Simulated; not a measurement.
Thickness series in CeO2

The parent structure is CeO2 in the fluorite structure (space group Fm-3m, No. 225).

```yaml
crystal:
  lattice:
    - [0.00000, 2.73214, 2.73214]
    - [2.73214, 0.00000, 2.73214]
    - [2.73214, 2.73214, 0.00000]
  atoms:
    - { symbol: Ce, position: [0.00000, 0.00000, 0.00000] }
    - { symbol: O, position: [0.25000, 0.25000, 0.25000] }
    - { symbol: O, position: [0.75000, 0.75000, 0.75000] }
```

Cartesian axes are those of the cell as printed.

Free-standing slabs (3 atom(s) a layer) normal to [111] with 15 Å of vacuum; in-plane cell held at bulk.

Levels (PAW): PBE (420 eV, scalar-relativistic without spin-orbit coupling); r2SCAN (500 eV, no spin-orbit coupling).

The base cell above is that of PBE; each level relaxes its own structures.

| case | smallest direct gap, PBE | smallest direct gap, r2SCAN |
|---|---|---|
| 1 layer | 1.85 eV | 2.16 eV |
| 2 layers | 1.86 eV | 2.17 eV |
| 3 layers | 1.90 eV | 2.21 eV |
| 4 layers | 1.90 eV | 2.21 eV |
| 5 layers | 1.90 eV | 2.21 eV |
| 6 layers | 1.90 eV | 2.21 eV |

PBE lies below r2SCAN in every row, by 0.30 eV to 0.31 eV. They put the cases in the same order.

Stability against distortions was not tested. Seeded moments were not kept for the base. The final runs are not spin-polarised.
